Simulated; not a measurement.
B2O3 (P3₁21, No. 152), treated with PBE-D3(BJ) (plane waves, PAW).

Settings: plane-wave cutoff 500 eV, scalar-relativistic PAW data made under PBE.

Computed at the level's own relaxed cell.

Question: Predict the equilibrium volume per atom, lattice constant a and c axis length.

Answer: 
- equilibrium volume per atom: 9.32 Å³/atom
- lattice constant a: 4.366 Å
- c axis length: 8.471 Å
